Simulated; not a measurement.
Cell and atoms of amorphous Si₂₄O₄₈Pt:

```
PtO48Si24
1.0
   10.32740     0.00000     0.00000
    0.00000    10.32740     0.00000
    0.00000     0.00000    10.32740
Si O Pt
24 48 1
Direct
  0.54304   0.39880   0.24662
  0.73990   0.89388   0.36264
  0.31062   0.56612   0.28134
  0.99948   0.53743   0.23465
  0.32017   0.68378   0.56895
  0.94578   0.31003   0.57668
  0.85827   0.77998   0.12748
  0.42329   0.17874   0.73164
  0.24086   0.89684   0.90832
  0.29004   0.08884   0.27066
  0.71169   0.67471   0.88540
  0.60233   0.07477   0.62750
  0.22911   0.59134   0.83433
  0.05697   0.00778   0.12394
  0.88118   0.00889   0.58924
  0.77891   0.49387   0.42103
  0.21293   0.20687   0.51956
  0.63306   0.70587   0.58934
  0.45452   0.55842   0.02613
  0.14775   0.93645   0.63778
  0.42142   0.09429   0.01151
  0.65299   0.13796   0.18546
  0.94150   0.46203   0.84613
  0.91947   0.27558   0.08664
  0.81767   0.55797   0.86830
  0.15707   0.53769   0.25136
  0.68478   0.73348   0.73878
  0.93726   0.40557   0.69999
  0.77895   0.77589   0.98960
  0.96091   0.39274   0.18412
  0.78192   0.21280   0.13247
  0.30750   0.64810   0.41609
  0.32824   0.14832   0.12687
  0.34233   0.51784   0.91974
  0.02195   0.15629   0.08473
  0.20838   0.97807   0.77656
  0.09438   0.31264   0.52130
  0.15037   0.01300   0.25062
  0.99011   0.91312   0.65405
  0.40201   0.19278   0.88623
  0.92756   0.92092   0.14612
  0.57213   0.08972   0.05759
  0.83112   0.35429   0.47664
  0.91982   0.33873   0.94229
  0.15900   0.05908   0.54007
  0.73820   0.00650   0.66306
  0.37873   0.63149   0.14975
  0.57037   0.63641   0.94971
  0.46427   0.01732   0.70634
  0.39941   0.98668   0.31850
  0.91856   0.15928   0.61075
  0.40613   0.44245   0.31444
  0.66981   0.47267   0.30796
  0.91245   0.56276   0.36624
  0.57296   0.22378   0.68363
  0.56648   0.24424   0.26542
  0.22878   0.81372   0.58222
  0.26857   0.21093   0.37193
  0.66201   0.81879   0.48043
  0.37860   0.94756   0.96703
  0.26036   0.58255   0.67775
  0.70948   0.57680   0.53703
  0.67935   0.01667   0.28276
  0.47533   0.69372   0.60084
  0.52783   0.43286   0.09147
  0.23834   0.74329   0.87794
  0.30841   0.24297   0.64457
  0.86314   0.96116   0.43952
  0.95714   0.65500   0.13485
  0.12636   0.93081   0.00723
  0.76468   0.77860   0.25644
  0.08436   0.53237   0.86531
  0.44388   0.00340   0.50192
```

Methods: PBE, scalar-relativistic without spin-orbit coupling; r2SCAN, scalar-relativistic without spin-orbit coupling; HSE06, scalar-relativistic without spin-orbit coupling. Neutral PBE cell, which sets geometry, pressure and energy: sampling: a 2×2×2 Γ-centred mesh; Fermi-Dirac width 0.02 eV; no spin polarisation. Exact exchange is cut at the faces of this 10 Å cell, which leaves hybrid gaps a finite-size error.

The cell was made by melting and quenching with the CHGNet potential and then relaxed with DFT. O atoms were pushed apart during the dynamics, to hinder bonds among them. The hot cell started wider than the set density and was brought back towards it in steps. It is the lowest in DFT energy of 2 quenches. It is a model cell: composition and starting density were chosen by hand, and all elements were melted together. No dispersion term was used. The simulated quench is rapid and tends to freeze in more defects than a deposited or slowly cooled glass has. One small periodic cell is one sample of the glass; other quenches scatter about these values. The volume was held where the preparation left it.

Task: Give the pressure and the spacing of the highest filled and lowest empty levels.

Result: 
| Property | Value |
|---|---|
| Pressure on a 2×2×2 Γ-centred mesh | -1.77 GPa |
| Largest force and stress component on that mesh (the relaxation ran on the zone centre alone) | 0.03 eV/Å and 2.7 GPa |
| Gap between localised states on a 2×2×2 Γ-centred mesh (PBE) | 2.21 eV |
| Gap between localised states at the zone centre (PBE) | 2.25 eV |
| Gap between localised states at the zone centre (r2SCAN) | 2.62 eV |
| Gap between localised states at the zone centre (HSE06) | 3.62 eV |
| Distance between the nearest levels spread over more than a fifth of the atoms or a third of the atoms of their main element (six at least) (PBE, zone centre) | 5.46 eV |

Task: At PBE and the zone centre, how localised are the states just below and above the Fermi level (participation number: the atoms over which a state spreads)?

Result: The highest filled state is spread over 2.2 atoms' worth, largest on Pt73, with weights by element (charge in smoothed Voronoi cells) Pt 0.67, O 0.29, Si 0.04. The lowest empty state is spread over 5.0 atoms' worth, largest on Pt73, with weights by element (charge in smoothed Voronoi cells) O 0.37, Pt 0.36, Si 0.27.

At PBE the levels at both edges of the gap are localised (band-tail or defect states), and the nearest spread-out levels lie 5.5 eV apart at the zone centre.

Neighbours within Si-Si 2.60 Å, Si-O 1.92 Å, Si-Pt 2.72 Å, O-O 1.58 Å, O-Pt 2.42 Å, Pt-Pt 2.99 Å count as bonded. Two cations that share two anions don't count as bonded, nor two that share one unless they lie closer than Si-Si 2.38 Å, Si-Pt 2.64 Å, Pt-Pt 2.91 Å.

Added carriers, by PBE, scalar-relativistic without spin-orbit coupling on the zone centre alone. Charged cells keep the cell fixed and stand in a uniform background, with no image correction, at a width of 0.01 eV; where the count is odd the moment is locked at 1 μB, unless the neutral cell bore moments. Each starts from the undistorted neutral geometry alone. PBE's self-interaction favours spread-out carriers, so it can miss traps that a hybrid finds.

Task: What happens at PBE when the cell takes an extra electron and the atoms relax?

Result: Relaxation lowers the charged cell by 1.76 eV. The largest moves are Pt73 1.32 Å, O59 0.63 Å, O50 0.43 Å, O63 0.39 Å. The level that holds the added charge spreads over 3.7 atoms' worth, most on Pt73 (weight 0.48): a localised (trapped) carrier, which neighbours of that atom can share. Bonds broken: O49-Pt73. Bonds formed: O63-Pt73. Made neutral again at that geometry, the cell lies +1.44 eV from the neutral start (a closed shell was imposed there, with levels 0.53 eV apart, so this is an upper bound).

Task: What happens at PBE when the cell takes a hole and the atoms relax?

Result: Relaxation lowers the charged cell by 0.48 eV. The largest moves are O59 0.27 Å, O58 0.24 Å, O62 0.16 Å, O68 0.15 Å. The level that was emptied spreads over 2.5 atoms' worth, most on Pt73 (weight 0.61): a localised (trapped) carrier, which neighbours of that atom can share. No bond crosses its cut-off with a change of over 0.15 Å (metal-metal contacts aside). Made neutral again at that geometry, the cell lies +0.64 eV from the neutral start.
